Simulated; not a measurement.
Cell and atoms of amorphous Si64:

```xyz
64
Lattice="10.6704 -0.2369 0.0547 -0.2369 11.0272 0.3038 0.0547 0.3038 10.7989" Properties=species:S:1:pos:R:3 pbc="T T T"
Si    10.1016    10.8422     9.2082
Si     2.8987     2.5175     5.6001
Si     0.7978     3.2370     6.5347
Si     1.7515     6.3570     3.8174
Si     6.0821     1.9110     4.4267
Si     8.8019    10.7229     3.6138
Si     1.7153     4.9609     7.8151
Si     7.8786     8.1845     8.3261
Si     7.8791     8.5614     4.6085
Si     6.3044     8.1043     2.9715
Si     9.0820     7.1004     0.8925
Si     0.9339     6.7497     9.1223
Si     2.6760     5.4451     1.7698
Si     7.8878    10.6972     5.7611
Si     3.8703     7.7773     7.1567
Si     6.1489     8.9474     9.8073
Si     4.4434     4.2350     6.1251
Si     3.1201     0.5539     9.8067
Si     5.2149    11.1405    10.0175
Si     4.7133     4.5198     2.4072
Si    10.1910     5.3221     4.0245
Si     0.4297     2.2405     2.8300
Si     5.5706     1.0758     0.8711
Si     8.2110     2.8481     7.8856
Si     1.8908     3.2860     0.9973
Si     5.7841     5.1225     9.5810
Si     2.5392     0.2191     5.8641
Si    10.6276     3.1764    10.5578
Si     2.1924     9.2788     0.5828
Si     1.7197     8.4555     7.7771
Si     0.1878     8.7215     6.0103
Si     5.8357     3.4261     0.6790
Si     2.7929    10.1152     2.7351
Si     7.8540     3.1546     5.5194
Si     3.9853     2.6126     3.5381
Si     9.2932     6.6833     9.4847
Si     4.7421     3.4867     8.2917
Si     3.3098     1.3412     1.5714
Si     8.1054     4.6888     9.3721
Si     2.6289     7.2975    10.7400
Si     6.2194     1.6580     8.1854
Si     2.8982     5.9748     5.9909
Si     0.9874     8.7068     3.6717
Si    10.0649     3.1078     4.7282
Si     6.7508     0.4084     2.7885
Si     6.5494     5.0937     5.4514
Si     8.6120     5.2896     2.2727
Si     1.6255    10.6784     8.3982
Si     6.0327     0.4410     6.2042
Si     2.6577     3.2188     9.3844
Si     4.2338     9.8129     6.0083
Si     6.4906     5.7786     3.2199
Si     4.8760     9.7719     3.7457
Si     9.2673     9.7522     7.3191
Si     7.3579     8.6898     0.9583
Si    10.3624     2.0748     8.4571
Si     1.1137     0.1596     3.8523
Si     0.0293     8.9421     1.4841
Si     8.2657     3.4681     0.8065
Si     7.0977     7.1549     6.4010
Si     9.2987     6.8319     5.5522
Si     4.6072     7.2008     9.4030
Si     9.3704     1.4361     1.3235
Si     9.1530    10.2835     0.6880
```

Computed with PBE, scalar-relativistic without spin-orbit coupling (plane waves to 420 eV, PAW).

Preparation: random packing, a CHGNet melt and quench, and a DFT relaxation. The hot cell started wider than the set density and was brought back towards it in steps. It is the lowest in DFT energy of 2 quenches. It is a model cell: composition and starting density were chosen by hand, and all elements were melted together. No dispersion term was used. Its density started from a set value of 2.35 and ended at 2.35 g/cm³. Cooling (nominally 58 K/ps over its main leg) ran many orders faster than in experiment, which tends to leave more defects and strain. A cell of this size samples the disorder only roughly. The volume was held where the preparation left it and the shape relaxed, at a PBE pressure of 1.3 GPa. Stress components on the final sampling reach 1.4 GPa. On a 2×2×2 Γ-centred mesh force components of up to 0.24 eV/Å stay, since the relaxation ran on one k-point at (1/4, 1/4, 1/4).

Bonds are counted up to Si-Si 2.70 Å.

Q: Give the coordination numbers, mean bond lengths and angles.

A: 
```
Property                                                Result
-----------------------  -------------------------------------
Mean coordination of Si   4.06 (2 with 3, 56 with 4, 6 with 5)
Mean Si-Si bond          2.384 Å (spread 0.066 Å, 130 counted)
Bond angle at Si                     mean 107.7°, spread 16.8°
```

Q: Which atoms depart from the most common coordination of their element?

A: Si9 has 5 (Si10 2.32 Å, Si60 2.41 Å, Si14 2.43 Å, Si61 2.43 Å, Si6 2.55 Å); Si18 has 3 (Si48 2.31 Å, Si19 2.37 Å, Si29 2.45 Å; Si50 at 2.74 Å just beyond; Si38 at 2.80 Å just beyond); Si25 has 5 (Si28 2.38 Å, Si13 2.42 Å, Si38 2.47 Å, Si50 2.54 Å, Si22 2.57 Å); Si33 has 5 (Si53 2.34 Å, Si29 2.39 Å, Si38 2.43 Å, Si43 2.47 Å, Si57 2.62 Å); Si43 has 5 (Si58 2.40 Å, Si31 2.47 Å, Si33 2.47 Å, Si4 2.48 Å, Si57 2.53 Å); Si50 has 3 (Si37 2.37 Å, Si7 2.53 Å, Si25 2.54 Å; Si18 at 2.74 Å just beyond); Si59 has 5 (Si47 2.36 Å, Si63 2.37 Å, Si39 2.42 Å, Si32 2.43 Å, Si28 2.60 Å); Si63 has 5 (Si59 2.37 Å, Si64 2.37 Å, Si22 2.40 Å, Si28 2.44 Å, Si6 2.66 Å).
